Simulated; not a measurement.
```yaml
crystal:
  lattice:
    - [4.64655, 0.00002, 0.02216]
    - [4.64689, 6.56996, -0.12914]
    - [2.04585, 0.55354, 21.87423]
  atoms:
    - { symbol: Pb, position: [0.94727, 0.94922, 0.14548] }
    - { symbol: Pb, position: [0.59694, 0.44903, 0.00524] }
    - { symbol: Pb, position: [0.87741, 0.94929, 0.35972] }
    - { symbol: Pb, position: [0.92911, 0.44898, 0.24523] }
    - { symbol: Pb, position: [0.82202, 0.94889, 0.57616] }
    - { symbol: Pb, position: [0.83156, 0.44947, 0.45833] }
    - { symbol: Te, position: [0.49376, 0.94864, 0.03864] }
    - { symbol: Te, position: [0.48379, 0.44921, 0.14741] }
    - { symbol: Te, position: [0.40812, 0.94903, 0.25200] }
    - { symbol: Te, position: [0.38123, 0.44931, 0.35925] }
    - { symbol: Te, position: [0.32221, 0.94911, 0.46407] }
    - { symbol: Te, position: [0.27977, 0.44974, 0.57397] }
    - { symbol: Ir, position: [0.95927, 0.69939, 0.75230] }
    - { symbol: Ir, position: [0.45696, 0.20124, 0.75219] }
    - { symbol: Ir, position: [0.28914, 0.94914, 0.66188] }
    - { symbol: Ir, position: [0.74401, 0.45150, 0.64567] }
    - { symbol: O, position: [0.88204, 0.95083, 0.70652] }
    - { symbol: O, position: [0.41272, 0.45071, 0.71360] }
    - { symbol: O, position: [0.69755, 0.69107, 0.68850] }
    - { symbol: O, position: [0.17663, 0.20893, 0.68865] }
    - { symbol: Ir, position: [0.90683, 0.67079, 0.95617] }
    - { symbol: Ir, position: [0.34965, 0.22762, 0.95614] }
    - { symbol: Ir, position: [0.15510, 0.94983, 0.85426] }
    - { symbol: Ir, position: [0.66520, 0.44981, 0.84890] }
    - { symbol: O, position: [0.24838, 0.70566, 0.81071] }
    - { symbol: O, position: [0.75905, 0.19453, 0.81066] }
    - { symbol: O, position: [0.50267, 0.95010, 0.79218] }
    - { symbol: O, position: [0.01656, 0.45005, 0.79246] }
    - { symbol: O, position: [0.83384, 0.94932, 0.92032] }
    - { symbol: O, position: [0.30493, 0.44959, 0.90067] }
    - { symbol: O, position: [0.56205, 0.69560, 0.89418] }
    - { symbol: O, position: [0.05411, 0.20342, 0.89414] }
```

The first 12 atoms are the substrate (PbTe-rs), the rest the film (IrO2-rut).

These are PBE (plane waves to 420 eV, PAW) values and carry that method's errors. Scalar-relativistic, without spin–orbit coupling; the runs are not spin-polarised. Its k-point mesh 8×5×1, Fermi–Dirac width 0.05 eV.

Task: Describe the bonding at the interfaces and give the barriers.

Result: A periodic stack without vacuum, rutile IrO2 (1 0 0) on rock-salt PbTe (1 1 0) (film strained to the substrate, started from cuts of the bulks and a machine-learned relaxation; slabs Pb6Te6 and Ir8O12, which can lie off the formulas): substrate slab Pb6Te6, film Ir8O12, surface cells [[0, -1], [1, -1]] and [[1, 0], [1, 2]], film strained by +2.6 and +3.3 %, outermost planes PbTe/PbTe and Ir/Ir as cut, which need not be the usual terminations and can put a slab off its formula.
The interface area is 30.5 Å² and the period comes out as 21.87 Å. The heights between the nearest atoms of the two slabs at the two interfaces is 1.52 and 1.07 Å and the Ir–Pb contacts across the interfaces within 1.22 times the sum of covalent radii is 7, mean 3.02 Å. The Ir–Te contacts across the interfaces within 1.22 times the sum of covalent radii is 4, mean 2.71 Å, the hole barrier (PBE) comes out as 0.43 eV and the electron barrier (PBE) is 0.40 eV.
